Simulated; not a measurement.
Cell and atoms of amorphous Si30N41Li3:

```xyz
74
Lattice="9.5795 -0.0344 0.1731 -0.0344 9.6157 0.1129 0.1731 0.1129 9.2178" Properties=species:S:1:pos:R:3 pbc="T T T"
Si     8.2596     1.7559     4.4525
Si     1.4168     8.5316     1.2769
Si     8.7443     7.2294     3.6846
Si     5.2252     1.0021     5.2612
Si     6.5662     9.2550     3.7877
Si     2.1619     3.1939     2.8876
Si     5.9363     5.5697     6.6942
Si     8.5854     4.0713     6.3412
Si     8.7363     7.9002     9.2137
Si     4.3216     5.2649     2.8581
Si     7.9923     5.1011     9.0218
Si     3.8965     8.7922     2.7457
Si     3.4775     6.5334     0.9947
Si     7.5258     4.4917     2.6633
Si     6.2086     3.6687     4.5601
Si     3.3219     6.2614     7.4866
Si     2.9173     3.7440     0.4354
Si     1.5932     9.0348     7.4716
Si     7.9923     2.5753     9.3118
Si     6.1464     0.0810     0.6265
Si     1.2452     2.0900     5.5697
Si     0.6117     7.1653     6.1568
Si     1.1568     4.4463     7.3595
Si     1.1901     0.0568     4.0423
Si     3.5176     3.8410     5.4899
Si     5.9478     7.3798     8.1759
Si     3.1975     1.0399     0.4505
Si     0.5055     5.6777     1.4538
Si     8.6397     0.4080     1.9193
Si     5.1491     1.7717     7.8200
N      6.9112     0.8151     4.9212
N      4.4227     9.5926     1.2029
N      5.9205     4.9649     3.4278
N      1.5054     0.4052     5.8878
N      1.2808     4.1585     1.6172
N      1.8322     1.9484     3.9988
N      4.2450     5.1133     6.4393
N      6.5715     1.6639     8.7874
N      1.7741     6.8635     1.1907
N      8.8489     3.7699     8.0874
N      7.2193     7.7409     3.8476
N      8.9252     6.1153     0.3411
N      2.3113     7.4775     6.7261
N      4.2598     7.1497     8.6850
N      6.9877     8.3806     9.1573
N      0.4313     7.8428     4.5520
N      3.9613     4.8844     1.2203
N      7.5116     3.0621     3.6307
N      4.8807     2.7314     5.1707
N      2.7092     2.2900     1.5033
N      9.1461     2.5631     5.7025
N      9.2543     8.4663     1.5430
N      7.4472     3.8978     1.0610
N      2.1749     9.1546     2.7441
N      0.2061     5.4561     6.2818
N      6.6491     5.7477     8.2642
N      8.9649     1.4238     0.6438
N      2.0684     3.3367     6.3748
N      4.7684     0.5254     6.8095
N      2.1410     9.6137     9.0787
N      6.9701     4.4153     5.9314
N      8.8628     5.6582     2.9658
N      5.7471     7.2577     6.4655
N      3.8637     2.5242     8.5777
N      3.1639     4.3557     3.8289
N      4.7898     9.3414     4.1377
N      2.3490     5.0389     8.3986
N      4.2034     7.0588     2.5223
N      6.9375     0.3169     2.1101
N      9.2357     0.6573     3.5278
N      9.6190     8.1876     7.7399
Li     4.1786     8.4197     6.0886
Li     0.7872     2.4319     1.0113
Li     5.7053     6.9147     4.4681
```

The numbers are results of PBE, scalar-relativistic without spin-orbit coupling (plane waves to 420 eV, PAW), not measurements.

It comes from a melt-quench run on a machine-learned potential (CHGNet), relaxed afterwards by DFT. N atoms were pushed apart under 1.9 Å during the dynamics, to hinder bonds among them. The hot cell started wider than the set density and was brought back towards it in steps. It is the lowest in DFT energy of 2 quenches. It is a model cell: composition and starting density were chosen by hand, and all elements were melted together. No dispersion term was used. Its density started from a set value of 2.92 and ended at 2.81 g/cm³. Cooling (nominally 300 K/ps over its main leg) ran many orders faster than in experiment, which tends to leave more defects and strain. Values belong to this one cell and scatter from quench to quench. Volume and shape were free in the relaxation.

Bonds are counted up to Si-Si 2.60 Å, Si-N 2.20 Å, Si-Li 2.65 Å, N-N 1.70 Å, N-Li 2.39 Å, Li-Li 2.86 Å. Two cations that share two anions don't count as bonded, nor two that share one unless they lie closer than Si-Si 2.38 Å, Si-Li 2.58 Å, Li-Li 2.78 Å.

Q: Give the coordination numbers, mean bond lengths and angles.

A: 
The mean coordination of Si by anions comes out as 4.00 (2 with 3, 26 with 4, 2 with 5), the mean coordination of N is 3.17 (34 with 3, 7 with 4) and the mean coordination of Li by anions comes out as 3.33 (2 with 3, 1 with 4); Li72 and Li74 are in close contact besides. The mean Si-N bond is 1.766 Å (spread 0.073 Å, 120 counted), the mean N-Li bond is 2.016 Å (spread 0.149 Å, 10 counted) and the mean Li-Li close contact is 2.687 Å (spread 0.000 Å, 1 counted). The bond angle at Si is mean 109.2°, spread 12.9° and the bond angle at N is mean 115.0°, spread 19.8°. The bond angle at Li comes out as mean 105.4°, spread 29.2°.

Q: Which atoms depart from the most common coordination of their element?

A: Si3 has 3 (N41 1.62 Å, N62 1.73 Å, N46 1.74 Å); Si17 has 5 (N47 1.73 Å, N50 1.82 Å, N67 1.88 Å, N64 1.88 Å, N35 2.06 Å); Si24 has 5 (N70 1.80 Å, N54 1.82 Å, N34 1.90 Å, N36 2.00 Å, N46 2.01 Å); Si30 has 3 (N59 1.65 Å, N64 1.67 Å, N38 1.72 Å); N33 has 4 (Si10 1.72 Å, Si15 1.75 Å, Si14 1.84 Å, Li74 2.22 Å); N35 has 4 (Si28 1.71 Å, Si6 1.82 Å, Li73 1.90 Å, Si17 2.06 Å); N40 has 4 (Si8 1.79 Å, Si11 1.84 Å, Si19 1.91 Å, Si23 2.07 Å); N43 has 4 (Si16 1.75 Å, Si22 1.82 Å, Si18 1.87 Å, Li72 2.19 Å); N50 has 4 (Si27 1.71 Å, Si6 1.74 Å, Si17 1.82 Å, Li73 1.99 Å); N63 has 4 (Si7 1.71 Å, Si26 1.73 Å, Li72 1.99 Å, Li74 2.03 Å); N66 has 4 (Si12 1.74 Å, Si5 1.81 Å, Si4 1.82 Å, Li72 2.24 Å); Li72 has 4 N neighbours (N59, N63 1.99 Å, N43 2.19 Å, N66 2.24 Å), against 3 for Li73 and Li74, with the Li-Li contact left out of the count.
